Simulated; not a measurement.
Structure of amorphous IGZO (In18Ga18Zn18O72) (periodic cell):

```
GaInZnO4
1.0
   11.65885     0.09062    -0.24771
    0.09062    11.90577     0.01506
   -0.24771     0.01506    11.68876
In Ga Zn O
18 18 18 72
Cartesian
  3.43013   2.96853   6.71983
  2.11483  11.08374  10.25710
  7.39245   3.63223   1.56703
  3.24546   0.67939   4.18280
 11.23388  11.68854   3.18722
  5.04985   6.60082   1.91396
  6.04428   8.17327   6.96171
  0.95677  11.65721   6.70210
 10.55426   1.18739   8.89006
  5.57952   3.04403   9.97825
  5.81934  10.63679   9.44707
  7.90675  11.51315   2.02352
  1.80433   1.81348   1.02077
  2.28690   8.82324   8.08814
  8.80232   5.31230   6.35576
  4.30153   3.59625   2.97300
  8.91025   4.02239   9.70953
  2.27030   9.29558   1.59771
  4.81253   1.11260   0.52881
 10.54422  10.01907   8.85773
  6.45174  11.34368   5.47128
  0.37100   4.37670   0.04426
  5.64090   9.82166   0.91515
  7.87013   8.89505   4.03466
  7.73205   0.88133  10.77147
 10.99723   8.03163   3.22336
  9.60074   2.74400   4.26085
 10.04435   8.89499   6.14481
 11.01235  11.21904   0.12536
 11.36973   3.35972   6.76320
  2.01610   9.56513   4.55536
  1.93760   2.55878   9.34999
  1.57825   6.98832  10.94541
  6.65422   5.97683  10.77367
  9.51747   0.18251   6.04692
  4.69561   9.05124   3.96113
  1.54059   5.86759   2.38386
  9.86103   5.34471   2.98571
  1.19039   3.68695   4.02690
  5.69703   4.90121   7.29582
  8.33613   9.33654  11.14457
  8.42792   7.61378   8.95923
  8.14788   7.44680   1.41462
  6.58900   2.43851   5.05995
 10.10835   2.20249   0.93953
  3.36289   4.47417  11.54078
  4.08034  11.78517   7.32587
  3.00582   5.92592   8.29281
  3.45533   6.11134   5.02915
  4.26615   7.89870  10.17682
  0.63174   6.28319   5.95027
  6.88196   1.48759   7.65123
 11.19994   6.29650   8.41614
  6.81297   5.99547   4.20689
  9.20826   8.37504   2.84795
  5.94393   5.02540   9.24483
  3.73882   2.69604   8.91783
  5.71214   1.00193  10.61988
  3.53329  10.63124   8.75669
  9.60441   0.89311   4.10230
  1.45440   3.35570   7.69211
  0.69476   9.29540   3.18651
  5.39136   9.74157   5.65217
 11.18913   7.88647   5.07970
  8.41963   3.32280   5.58460
  5.23340   0.78791   4.87257
  6.74368   6.23639   6.36751
  8.12907   1.50569   0.91987
 11.29208   3.33799   4.81018
  5.78678  11.61501   1.49928
  8.72929   5.97825   4.39259
  7.70375   2.20079   9.31548
  5.06175   3.11177   0.36179
 11.20236   6.46333   2.27699
  9.96665  10.93538   1.68075
  1.30310  11.77225   4.49734
  6.29330   2.97345   3.19064
  8.08790   7.25501  11.00831
  2.96381   2.91862   4.54190
  0.66103  10.35586   8.63753
  1.61233   3.33948  11.06427
  2.71604   0.91339   6.44648
 10.16502   3.67551  11.35364
  1.23404  10.67005   0.38830
  3.55386   1.66050   2.22499
  6.87606   8.75713   8.75665
  7.44212  10.71727   3.90307
  8.96520   5.78284   8.50650
  1.63818   5.59211   4.40861
  7.38045   4.28143  11.25006
  0.00206   0.97049   1.67350
  0.96742   3.85974   1.83298
  3.76878   5.10445   6.72311
  1.29195   6.90581   7.77342
  4.40754   8.72063   1.89006
  3.48426   5.12370   1.69998
  9.37790   3.49586   2.52160
  4.69694   9.71553  10.94022
  9.60546  11.44331   8.05573
  1.89171   7.32251   1.08379
 11.00953   1.30951   6.65407
  7.72674   0.65111   6.05542
  4.95138   5.52406   3.87130
  2.21993   8.58163  10.25705
 10.37139   3.19804   8.41777
  3.21980   8.01264   4.50038
  5.70181   2.95144   6.81521
  5.20113   6.80977  11.52300
  4.18921   7.72114   8.14334
  2.90453   5.82842  10.23303
  6.26636   7.98494   3.64825
  0.03554   5.94886  10.63886
  7.43437   9.38292   1.14982
 10.14576   8.37170   7.99878
 10.63432  10.59867   5.54373
  7.13147   5.82533   1.93842
  5.95136  11.67897   7.63016
  8.22319   8.74354   5.84954
 10.23605   9.74986  10.67940
  9.82179   0.76886  10.83958
  3.37949  10.45789   3.49477
  2.04630   9.89657   6.32766
  2.90105   0.69559  11.47399
 10.93951   5.27368   6.69149
  0.98773   0.97311   9.47242
  7.60187  10.98939  10.48677
```

Methods: PBE, scalar-relativistic without spin-orbit coupling; r2SCAN, scalar-relativistic without spin-orbit coupling. Neutral PBE cell, which sets geometry, pressure and energy: sampling: a 2×2×2 Γ-centred mesh; Fermi-Dirac width 0.02 eV; no spin polarisation.

It comes from a melt-quench run on a machine-learned potential (CHGNet), relaxed afterwards by DFT. O atoms were pushed apart under 1.9 Å during the dynamics, to hinder bonds among them. The hot cell started wider than the set density and was brought back towards it in steps. It is the lowest in DFT energy of 4 quenches. It is a model cell: composition and starting density were chosen by hand, and all elements were melted together. No dispersion term was used. The quench was far faster than any real one, so the model tends to hold more defects than a real film. One small periodic cell is one sample of the glass; other quenches scatter about these values. Volume and shape were free in the relaxation.

Q: Give the pressure, the energy against reference phases and the spacing of the highest filled and lowest empty levels.

A: 
```json
{
 "Pressure on a 2×2×2 Γ-centred mesh": "0.09 GPa",
 "Largest force and stress component on that mesh (the relaxation ran on the zone centre alone)": "0.04 eV/Å and 0.1 GPa",
 "Energy relative to spinel ZnGa2O4 + bixbyite In2O3 + wurtzite ZnO (lowest mix at this level among the phases computed, not always the ambient ones)": "0.168 eV/atom",
 "Level gap on a 2×2×2 Γ-centred mesh (PBE)": "0.68 eV",
 "Level gap at the zone centre (PBE)": "0.69 eV",
 "Level gap at the zone centre (r2SCAN)": "1.13 eV",
 "Distance between the nearest levels spread over more than a fifth of the atoms or a third of the atoms of their main element (six at least) (PBE, zone centre)": "0.81 eV"
}
```

Q: At PBE and the zone centre, how localised are the states just below and above the Fermi level (participation number: the atoms over which a state spreads)?

A: The highest filled state is spread over 8.3 atoms' worth, largest on O71, with weights by element (charge in smoothed Voronoi cells) O 0.87, Zn 0.11, In 0.01. The lowest empty state is spread over 111.7 atoms' worth, largest on In18, with weights by element (charge in smoothed Voronoi cells) O 0.50, In 0.22, Zn 0.15.

At PBE the levels at the filled edge of the gap are localised (band-tail or defect states).

Bonds are counted up to In-In 3.12 Å, In-Ga 2.90 Å, In-Zn 2.90 Å, In-O 2.82 Å, Ga-Ga 2.68 Å, Ga-Zn 2.68 Å, Ga-O 2.46 Å, Zn-Zn 2.68 Å, Zn-O 2.58 Å, O-O 1.58 Å. Two cations that share two anions don't count as bonded, nor two that share one unless they lie closer than In-In 3.04 Å, In-Ga 2.82 Å, In-Zn 2.82 Å, Ga-Ga 2.61 Å, Ga-Zn 2.61 Å, Zn-Zn 2.61 Å.

Added carriers, by PBE, scalar-relativistic without spin-orbit coupling on the zone centre alone. Charged cells keep the cell fixed and stand in a uniform background, with no image correction, at a width of 0.01 eV; where the count is odd the moment is locked at 1 μB, unless the neutral cell bore moments. Each starts from the undistorted neutral geometry alone. PBE's self-interaction favours spread-out carriers, so it can miss traps that a hybrid finds.

Q: What happens at PBE when the cell takes an extra electron and the atoms relax?

A: Relaxation lowers the charged cell by 0.00 eV. The largest moves are In18 0.01 Å, O84 0.01 Å, In5 0.01 Å, O75 0.01 Å. The level that holds the added charge spreads over 111.6 atoms' worth, most on In18 (weight 0.03): a carrier spread over the cell. No bond crosses its cut-off with a change of over 0.15 Å (metal-metal contacts aside). Made neutral again at that geometry, the cell lies +0.00 eV from the neutral start.

Q: What happens at PBE when the cell takes a hole and the atoms relax?

A: Relaxation lowers the charged cell by 0.11 eV. The largest moves are O71 0.26 Å, O55 0.18 Å, O65 0.17 Å, Zn38 0.16 Å. The level that was emptied spreads over 4.7 atoms' worth, most on O71 (weight 0.37): a localised (trapped) carrier, which neighbours of that atom can share. No bond crosses its cut-off with a change of over 0.15 Å (metal-metal contacts aside). Made neutral again at that geometry, the cell lies +0.42 eV from the neutral start (a closed shell was imposed there, with levels 0.09 eV apart, so this is an upper bound).
